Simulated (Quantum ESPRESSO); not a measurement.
# Input and output of a self-consistent single point for FeNi3 (Pm-3m, 4 atoms in the cell) (Quantum ESPRESSO)

Level of theory: PBE, PSlibrary ultrasoft (PBE) pseudopotentials (plane waves; Quantum ESPRESSO).

Input:

```fortran
&control
   calculation = 'scf',
   prefix = 'run',
   outdir = './tmp',
   pseudo_dir = './',
   tprnfor = .true.,
   tstress = .true.,
/
&system
   ibrav = 1,
   celldm(1) = 6.783653805,
   nat = 4,
   ntyp = 2,
   ecutwfc = 55,
   ecutrho = 330,
   occupations = 'smearing',
   smearing = 'fermi-dirac',
   degauss = 0.0073499,
   nspin = 2,
   starting_magnetization(1) = 0.500,
   starting_magnetization(2) = 0.200,
/
&electrons
   conv_thr = 1.0d-9,
   mixing_beta = 0.3,
/
ATOMIC_SPECIES
Fe    55.8450  Fe.pbe-n-rrkjus_psl.1.0.0.UPF
Ni    58.6934  Ni.pbe-n-rrkjus_psl.1.0.0.UPF
ATOMIC_POSITIONS crystal
Fe    0.000000000    0.000000000    0.000000000
Ni    0.000000000    0.500000000    0.500000000
Ni    0.500000000    0.000000000    0.500000000
Ni    0.500000000    0.500000000    0.000000000
K_POINTS automatic
9 9 9  0 0 0
```

The program printed (abridged):

```
     file Fe.pbe-n-rrkjus_psl.1.0.0.UPF: wavefunction(s)  3D renormalized
     file Ni.pbe-n-rrkjus_psl.1.0.0.UPF: wavefunction(s)  3D renormalized
     G-vector sticks info
     --------------------
     sticks:   dense  smooth     PW     G-vecs:    dense   smooth      PW
     Sum        1201     797    241                31463    17077    2897

     bravais-lattice index     =            1
     lattice parameter (alat)  =       6.7837  a.u.
     unit-cell volume          =     312.1699 (a.u.)^3
     number of atoms/cell      =            4
     number of atomic types    =            2
     number of electrons       =        38.00
     number of Kohn-Sham states=           23
     kinetic-energy cutoff     =      55.0000  Ry
     charge density cutoff     =     330.0000  Ry
     scf convergence threshold =      1.0E-09
     mixing beta               =       0.3000
     number of iterations used =            8  plain     mixing
     Exchange-correlation= PBE
                           (   1   4   3   4   0   0   0)

     crystal axes: (cart. coord. in units of alat)
               a(1) = (   1.000000   0.000000   0.000000 )
               a(2) = (   0.000000   1.000000   0.000000 )
               a(3) = (   0.000000   0.000000   1.000000 )

     reciprocal axes: (cart. coord. in units 2 pi/alat)
               b(1) = (  1.000000  0.000000  0.000000 )
               b(2) = (  0.000000  1.000000  0.000000 )
               b(3) = (  0.000000  0.000000  1.000000 )

     ./Fe.pbe-n-rrkjus_psl.1.0.0.UPF
     Pseudo is Ultrasoft + core correction, Zval =  8.0
     Using radial grid of 1191 points,  6 beta functions with:
     Q(r) pseudized with 0 coefficients

     ./Ni.pbe-n-rrkjus_psl.1.0.0.UPF
     Pseudo is Ultrasoft + core correction, Zval = 10.0
     Using radial grid of 1195 points,  6 beta functions with:
     Q(r) pseudized with 0 coefficients

     atomic species   valence    mass     pseudopotential
     Fe                8.00    55.84500     Fe( 1.00)
     Ni               10.00    58.69340     Ni( 1.00)

     Starting magnetic structure
     atomic species   magnetization
     Fe              0.500
     Ni              0.200

     48 Sym. Ops., with inversion, found

   Cartesian axes

     site n.     atom                  positions (alat units)
         1        Fe     tau(   1) = (   0.0000000   0.0000000   0.0000000  )
         2        Ni     tau(   2) = (   0.0000000   0.5000000   0.5000000  )
         3        Ni     tau(   3) = (   0.5000000   0.0000000   0.5000000  )
         4        Ni     tau(   4) = (   0.5000000   0.5000000   0.0000000  )

     number of k points=    35  Fermi-Dirac smearing, width (Ry)=  0.0073
                       cart. coord. in units 2pi/alat
        k(    1) = (   0.0000000   0.0000000   0.0000000), wk =   0.0013717
        k(    2) = (   0.0000000   0.0000000   0.1111111), wk =   0.0082305
        k(    3) = (   0.0000000   0.0000000   0.2222222), wk =   0.0082305
   [... 32 lines left out ...]

     Dense  grid:    31463 G-vectors     FFT dimensions: (  40,  40,  40)

     Smooth grid:    17077 G-vectors     FFT dimensions: (  36,  36,  36)

     Initial potential from superposition of free atoms

     starting charge      37.9987, renormalised to      38.0000

     Self-consistent Calculation

     iteration #  1     ecut=    55.00 Ry     beta= 0.30
     Davidson diagonalization with overlap
     ethr =  1.00E-02,  avg # of iterations =  2.0

     total energy              =    -361.73378848 Ry
     estimated scf accuracy    <       2.89896011 Ry

     total magnetization       =     4.90 Bohr mag/cell
     absolute magnetization    =     4.92 Bohr mag/cell

     iteration #  2     ecut=    55.00 Ry     beta= 0.30
     Davidson diagonalization with overlap
     ethr =  7.63E-03,  avg # of iterations =  2.9

     total energy              =    -362.36215771 Ry
     estimated scf accuracy    <      18.67784724 Ry

     total magnetization       =     5.29 Bohr mag/cell
     absolute magnetization    =     5.29 Bohr mag/cell

     iteration #  3     ecut=    55.00 Ry     beta= 0.30
     Davidson diagonalization with overlap
     ethr =  7.63E-03,  avg # of iterations =  1.9

     total energy              =    -362.79963856 Ry
     estimated scf accuracy    <       1.18299918 Ry

     total magnetization       =     5.37 Bohr mag/cell
     absolute magnetization    =     5.39 Bohr mag/cell

   [... 16 blocks of this kind left out ...]

     iteration # 20     ecut=    55.00 Ry     beta= 0.30
     Davidson diagonalization with overlap
     ethr =  2.05E-11,  avg # of iterations =  4.6

     total energy              =    -362.99951199 Ry
     estimated scf accuracy    <          1.0E-09 Ry

     total magnetization       =     4.82 Bohr mag/cell
     absolute magnetization    =     5.32 Bohr mag/cell

     iteration # 21     ecut=    55.00 Ry     beta= 0.30
     Davidson diagonalization with overlap
     ethr =  2.64E-12,  avg # of iterations =  4.0

     Magnetic moment per site  (integrated on atomic sphere of radius R)
     atom   1 (R=0.292)  charge=  6.4628  magn=  2.9499
     atom   2 (R=0.292)  charge=  8.7955  magn=  0.6760
     atom   3 (R=0.292)  charge=  8.7955  magn=  0.6760
     atom   4 (R=0.292)  charge=  8.7955  magn=  0.6760

     End of self-consistent calculation

 ------ SPIN UP ------------

          k = 0.0000 0.0000 0.0000 (  2109 PWs)   bands (ev):

     3.9814   7.8174   7.8174   8.4651   8.5287   8.5287   8.5287  10.3304
    10.3304  10.3304  11.2890  11.2890  12.0699  12.0699  12.1497  12.1760
    12.1760  12.1760  12.3470  12.3470  12.3470  15.0367  15.0367

          k = 0.0000 0.0000 0.1111 (  2132 PWs)   bands (ev):

     4.1361   7.8626   7.8889   8.5200   8.5738   8.5802   8.5802  10.2775
    10.3699  10.3699  11.2317  11.3061  11.9026  11.9026  12.0026  12.0363
    12.1055  12.1758  12.2133  12.2133  12.3471  14.2529  15.5006

   [... 33 blocks of this kind left out ...]

 ------ SPIN DOWN ----------

          k = 0.0000 0.0000 0.0000 (  2109 PWs)   bands (ev):

     4.0154   8.8525   8.8525   8.8734   9.5391   9.5391   9.5391  11.4108
    11.4108  11.4108  12.4047  12.4047  12.9306  13.1886  13.1886  13.1886
    13.8964  13.8964  14.1856  14.1856  14.1856  15.0577  15.0577

          k = 0.0000 0.0000 0.1111 (  2132 PWs)   bands (ev):

     4.1702   8.8409   8.9442   8.9474   9.5895   9.5895   9.5906  11.3515
    11.4482  11.4482  12.3465  12.4171  12.8754  12.8830  12.8830  13.1887
    13.7510  13.8447  13.8447  13.8513  14.1824  14.4893  15.7509

   [... 33 blocks of this kind left out ...]

     the Fermi energy is    12.9190 ev

!    total energy              =    -362.99951199 Ry
     estimated scf accuracy    <          2.0E-10 Ry
     smearing contrib. (-TS)   =      -0.00828619 Ry
     internal energy E=F+TS    =    -362.99122579 Ry

     The total energy is F=E-TS. E is the sum of the following terms:
     one-electron contribution =     -34.48066468 Ry
     hartree contribution      =      72.53217042 Ry
     xc contribution           =    -156.05683096 Ry
     ewald contribution        =    -244.98590057 Ry

     total magnetization       =     4.82 Bohr mag/cell
     absolute magnetization    =     5.32 Bohr mag/cell

     convergence has been achieved in  21 iterations

     Forces acting on atoms (cartesian axes, Ry/au):

     atom    1 type  1   force =     0.00000000    0.00000000    0.00000000
   [... zero for the other atoms too ...]

     Total force =     0.000000     Total SCF correction =     0.000000

          total   stress  (Ry/bohr**3)                   (kbar)     P=      -65.11
  -0.00044261   0.00000000   0.00000000          -65.11        0.00        0.00
   0.00000000  -0.00044261   0.00000000            0.00      -65.11        0.00
   0.00000000   0.00000000  -0.00044261            0.00        0.00      -65.11

   JOB DONE.
```

The run converged in 21 iterations.

The starting cell comes from a database of computed structures (which also holds hypothetical and non-ambient phases and stackings), without a prior relaxation at this level. Its lattice was rescaled by a random factor within 2.5 % of one. The magnetic order is the one reached from the typed start; others were not searched systematically. With a pressure of about -7 GPa the cell is away from its equilibrium volume at this level.

Cost on one core of a shared machine: roughly 2 min.
